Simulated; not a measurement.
Starting geometry of a relaxation of a model of amorphous Ga₂₄O₃₉B₂, as a machine-learned potential (CHGNet) left it. It is a model cell: composition and starting density were chosen by hand, and all elements were melted together.

```
CELL_PARAMETERS angstrom
      9.31643     0.00000     0.00000
      0.00000     9.31643     0.00000
      0.00000     0.00000     9.31643
ATOMIC_POSITIONS crystal
  Ga 0.89617 0.08435 0.67058
  Ga 0.73635 0.57007 0.19411
  Ga 0.55535 0.07974 0.12449
  Ga 0.48044 0.47695 0.56086
  Ga 0.04835 0.38593 0.13601
  Ga 0.51902 0.74598 0.34344
  Ga 0.66049 0.25928 0.36046
  Ga 0.67141 0.80523 0.64517
  Ga 0.02674 0.71487 0.05185
  Ga 0.35090 0.61298 0.07741
  Ga 0.10522 0.13137 0.38551
  Ga 0.28952 0.12499 0.86930
  Ga 0.23531 0.64474 0.74762
  Ga 0.82182 0.91160 0.27800
  Ga 0.27987 0.94400 0.18429
  Ga 0.91272 0.57129 0.74481
  Ga 0.33474 0.93148 0.56463
  Ga 0.17359 0.32808 0.62780
  Ga 0.58650 0.59706 0.86753
  Ga 0.78283 0.92541 0.92934
  Ga 0.36018 0.37150 0.29369
  Ga 0.58145 0.15676 0.69932
  Ga 0.94858 0.46882 0.42162
  Ga 0.02051 0.78184 0.50669
  O  0.99771 0.44539 0.61406
  O  0.36985 0.07592 0.04962
  O  0.70270 0.01293 0.61858
  O  0.77433 0.47934 0.85956
  O  0.92498 0.54778 0.11198
  O  0.03054 0.64061 0.37111
  O  0.75612 0.43800 0.34616
  O  0.50084 0.82613 0.52394
  O  0.38013 0.63644 0.88356
  O  0.70648 0.07741 0.27570
  O  0.06222 0.15417 0.58530
  O  0.51480 0.26690 0.22338
  O  0.85833 0.71520 0.61499
  O  0.18861 0.80227 0.62657
  O  0.24779 0.45080 0.14501
  O  0.21137 0.75655 0.11891
  O  0.56713 0.57681 0.07759
  O  0.10645 0.06179 0.18329
  O  0.66611 0.07576 0.96245
  O  0.25865 0.98386 0.39039
  O  0.57597 0.32400 0.82349
  O  0.24344 0.30129 0.80875
  O  0.06442 0.63972 0.86186
  O  0.29080 0.50664 0.61760
  O  0.66164 0.78573 0.84789
  O  0.40340 0.05023 0.71336
  O  0.47240 0.87526 0.20061
  O  0.71819 0.73754 0.30867
  O  0.55922 0.28752 0.53212
  O  0.12643 0.02527 0.93257
  O  0.59721 0.59459 0.66275
  O  0.95467 0.95124 0.41851
  O  0.80249 0.24992 0.73834
  O  0.88603 0.85279 0.09210
  O  0.00879 0.23758 0.01746
  O  0.45564 0.54842 0.36665
  O  0.00446 0.30731 0.31481
  O  0.25766 0.28300 0.43646
  O  0.92452 0.93989 0.79661
  B  0.07284 0.10868 0.04293
  B  0.72194 0.34481 0.81231
```

The numbers are results of PBE, scalar-relativistic without spin-orbit coupling (plane waves to 420 eV, PAW), not measurements. Sampling: the zone centre alone; Fermi-Dirac width 0.02 eV; no spin polarisation. The cell may change its shape at fixed volume.

Cut-offs for bonds: Ga-Ga 2.68 Å, Ga-O 2.30 Å, Ga-B 2.27 Å, O-O 1.58 Å, O-B 1.80 Å, B-B 1.97 Å. Two cations that share two anions don't count as bonded, nor two that share one unless they lie closer than Ga-Ga 2.61 Å, Ga-B 2.20 Å, B-B 1.80 Å.

Question: What does the relaxation do?

Answer: The energy falls by 18 meV/atom in 23 steps, and the largest force component goes from 0.86 to 0.017 eV/Å. Self-consistency was reached. Stress components of up to 1.4 GPa stay. Mean coordination at one set of cut-offs (metal atoms count anions alone where O, N, F or Cl are present): Ga 4.33 to 4.29, O 2.82 to 2.79, B 3.00 to 3.00.

Question: Which 6 atoms move most, and how (Å, apart from the cell's own change and a common shift)?

Answer: 
| atom | dx | dy | dz |
|---|---|---|---|
| O51 | -0.41 | -0.72 | -0.01 |
| O43 | 0.27 | 0.30 | 0.14 |
| Ga3 | 0.06 | 0.36 | -0.13 |
| O57 | 0.28 | 0.16 | 0.08 |
| O40 | -0.23 | 0.05 | -0.16 |
| O26 | 0.16 | -0.21 | -0.02 |
